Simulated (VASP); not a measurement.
# SnO2: band gap against strain

SnO2 (rutile, P4_2/mnm, 12.615 Å³/atom and stress up to 0.16 GPa in the relaxed cell, c along z) under a strain ε along a (axis x), the other axes held. PBE in VASP (plane waves, PAW), 600 eV, 8×8×10 Γ-centred mesh, Gaussian smearing 0.05 eV; ions are relaxed, or left where forces stay under 0.02 eV/Å, within the symmetry of each cell. Against the start cell, which lies near the measured one, the relaxed cell differs by 5.6 % in volume and 1.6 % in c; the values below rest on it. Gaps are the smallest on the run's k-mesh, which can miss an edge that lies off it, without spin-orbit coupling; in all rows the valence edge lies at Γ and the conduction edge at Γ.

Here s stands for strain and Eg for gap.

| strain (%) | gap (eV) |
|---|---|
| 0.00 | 0.638 |
| 1.50 | 0.521 |
| 2.00 | 0.487 |
| 2.50 | 0.456 |
| 3.00 | ? |

Fit Eg of the 4 rows that show it with a straight line. Means: s 1.5000, Eg 0.5255. About the means, the sum of products is -0.25750 and the sum of squares of s is 3.5000; the slope is their ratio. Least squares gives Eg = 0.6359 - 0.07357·s. Residuals (row less fit): 0.0021, -0.0045, -0.0018, 0.0040; standard error 0.0047 (degrees of freedom: 2). Over these rows the gap moves by -7.4 ± 0.3 eV per unit strain.

Problem. What does the fit predict for Eg at s = 3.00, and how far is the calculated value from it?

Solution. Eg = 0.6359 - 0.07357 × 3.0 = 0.4152 eV. The calculation gives 0.428 eV, 0.0128 eV above the prediction (6.1 % of the range of Eg in the table). The row lies outside the fitted rows, so this is an extrapolation. From the scatter of the fitted rows alone, a prediction at this place has a standard error of 0.0065 eV, so the miss is 2.0 times that.

Spin-orbit coupling is left out, which can shift this property for SnO2. Rows are the converged runs of the series near zero and its far end, less any whose ions stayed unrelaxed beside relaxed ones; series whose fitted rows scatter by over a few per cent of the range, as at a crossing or softening among them, aren't shown in this form. Most that stay on the fit to the last digits aren't either.
